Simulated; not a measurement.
Input for TiS2 alone, frozen as in the stack (TiS2 octahedral (1T)):

Input:
```yaml
crystal:
  lattice:
    - [3.371984317, 0.0, 0.0]
    - [-1.685992159, 2.92022408, 0.0]
    - [0.0, 0.0, 24.21]
  atoms:
    - { symbol: S, position: [0.666666667, 0.333333333, 0.361319661] }
    - { symbol: Ti, position: [0.0, 0.0, 0.42063727] }
    - { symbol: S, position: [0.333333333, 0.666666667, 0.480059086] }
  symmetry: { detect: true }
basis:
  ecutwfc: 420
  ecutrho_ratio: 4
  xc_grid: 2
kpoints:
  mp_grid: { grid: [15, 15, 1] }
hamiltonian:
  xc: pbe
  dispersion: none
  pseudopotentials: { kind: paw }
scf:
  n_extra_bands: 13
  occupations: { method: fermi_dirac, width: 0.05 }
output:
  forces: true
  eigenvalues: true
efield:
  axis: 3
  dipole_correction: true
```

All values below come from PBE (plane waves to 420 eV, PAW). No spin–orbit coupling; the runs are not spin-polarised. Its k-point mesh 15×15×1, Fermi–Dirac width 0.05 eV. A dipole correction is on.

### Question
Write the closing report of this run, without the band table and long remarks, to eight decimals at most.

### Answer
```
SCF converged after 8 iterations
an eigenvalue changed by more than its tolerance at an iteration that met the thresholds in force, so the SCF went on 1 time …
Free energy (F): -4307.684817 eV
Harris-Foulkes:  -4307.684817 eV  (|F-HF|=9.19e-9)
Internal energy: -4307.681608 eV  (E = F + TS)
E sigma→0 (E₀):  -4307.683212 eV
Entropy (-TS):   -0.003209 eV (-1.070 meV/atom)
Fermi energy:    -2.521518 eV
Dipole field:    D = -0.000277 V/Å  (p = -0.000365 e·Å, saw-weighted, corrected)
Work function:   Φ+ = 5.7861 eV   Φ− = 5.7794 eV
Levels:          The Fermi level and band energies are counted from a zero that moves with the ramp; work functions are not
--- Per-component energies (eV) ---
  E_band       = -461.637609
  E_kinetic    = 485.505496
  E_local      = -16160.871135  (includes V_loc(G=0)·N_el)
  E_nonlocal   = 62.696172
  E_hartree    = 7813.659298
  E_xc         = -292.438802
  E_vxc        = -297.748235  (∫ρ·V_xc dr)
  E_paw        = -2246.822750  (= ΣΔE_a)
  E_vpaw       = -178.539445  (= ΣTr[D̂ρ^β])
  E_aug_tail   = 0.000135  (compensation charges beyond the density's cutoff)
  E_efield     = 0.000000  (sawtooth field / dipole correction)
  E_vefield    = -0.000004  (∫n·V_field dr)
  E_ewald      = 6030.589978
  E_smearing   = -0.003209  (= −TS)
  E_closure    = 0.000000  (closes the sum)
  Σ components = -4307.684817   (vs F -4307.684817, Δ=0.00e0)
--- Forces (eV/Å), atoms counted from 1 ---
  atom   1  S      0.00000000     0.00000000    -0.00471738
  atom   2  Ti     0.00000000    0.00000000     0.01864010
  atom   3  S     0.00000000     0.00000000    -0.01392220
  max |Σ_I F_I| component: 5.23e-7 eV/Å
```

Cost: roughly 15 core-seconds.
